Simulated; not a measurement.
Starting structure for a constructed model of the (0001) surface of hcp Ru, (√3x√3)R30° layer of S, one a cell, on the site that continues the host's stacking (bottom of the slab: a bare face, its two planes held).

```yaml
crystal:
  lattice:
    - [4.08210, 2.35680, 0.00000]
    - [-4.08210, 2.35680, 0.00000]
    - [0.00000, 0.00000, 29.00000]
  atoms:
    - { symbol: Ru, position: [0.33333, 0.00000, 0.27859] }
    - { symbol: Ru, position: [0.66667, 0.66667, 0.27859] }
    - { symbol: Ru, position: [0.00000, 0.33333, 0.27859] }
    - { symbol: Ru, position: [0.33333, 0.33333, 0.35261] }
    - { symbol: Ru, position: [0.66667, 0.00000, 0.35261] }
    - { symbol: Ru, position: [0.00000, 0.66667, 0.35261] }
    - { symbol: Ru, position: [0.33333, 0.00000, 0.42663] }
    - { symbol: Ru, position: [0.66667, 0.66667, 0.42663] }
    - { symbol: Ru, position: [0.00000, 0.33333, 0.42663] }
    - { symbol: Ru, position: [0.33333, 0.33333, 0.50065] }
    - { symbol: Ru, position: [0.66667, 0.00000, 0.50065] }
    - { symbol: Ru, position: [0.00000, 0.66667, 0.50065] }
    - { symbol: Ru, position: [0.33333, 0.00000, 0.57466] }
    - { symbol: Ru, position: [0.66667, 0.66667, 0.57466] }
    - { symbol: Ru, position: [0.00000, 0.33333, 0.57466] }
    - { symbol: Ru, position: [0.33333, 0.33333, 0.64868] }
    - { symbol: Ru, position: [0.66667, 0.00000, 0.64868] }
    - { symbol: Ru, position: [0.00000, 0.66667, 0.64868] }
    - { symbol: S, position: [0.33333, 0.00000, 0.72141] }
```

The numbers are results of PBE (plane waves to 420 eV, PAW), not measurements.

Model: 19-atom slab, 12.8 Å thick at the start with caps and adatoms (thin: gaps and levels are the slab's own), 9x9x1 mesh, Fermi-Dirac 0.1 eV, dipole correction, 6 atoms held, the rest relaxed; start symmetry kept, larger cells not searched; no spin, no spin-orbit, no U. Held atoms (counted from 1): 1, 2, 3, 4, 5, 6.

Q: Which atoms move most when this structure relaxes, how far, and what energy is gained?

A: the energy falls by 0.89 eV. It is one candidate, not shown to be the stable structure of the face. Moves over a fifth of the largest (Å, atoms counted from 1):

| atom | Δx | Δy | Δz |
|---|---|---|---|
| S19 | 0.00 | 0.00 | -0.44 |

Path of the relaxation:

```tsv
step	E − E_final (eV)	largest force component (eV/Å)
1	0.894	3.459
2	0.223	2.048
3	0.015	0.266
4	0.001	0.071
5	0.000	0.038
6	0.000	0.009
```
